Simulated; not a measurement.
Take ZnS in the zinc blende structure (space group F-43m, No. 216; a = 5.443 Å) as the base. Axes: x, y, z lie along the cube axes.

Computed with PBE (PAW; 420 eV plane waves; no spin-orbit coupling), earlier PAW set.

Before the change:

| Quantity | Result |
|---|---|
| Valley order | Γ 2.01 eV; L along ⟨111⟩ 3.26 eV; X along ⟨100⟩ 3.45 eV |

Modification: biaxial strain −0.83 %, plane normal [001], relaxed out of plane (Cartesian); in-plane vectors clamped, the third vector and the atoms free.

Q: Estimate the effect on the ratio −ε⊥/ε∥, energy relative to the base and valley order.

A: The ratio −ε⊥/ε∥ is 1.15; the energy rises by 0.8 meV/atom; the valley order (the lowest conduction-band minima on the path, energy above the VBM, named in the base's zone) goes from Γ 2.01 eV; L along ⟨111⟩ 3.26 eV; X along ⟨100⟩ 3.45 eV to Γ 2.02 eV; L along [111] 3.25 eV; X along [010] 3.39 eV; X along [001] 3.48 eV.

The levels and masses belong to the bands next to the band gap. Stability against distortions was not tested.
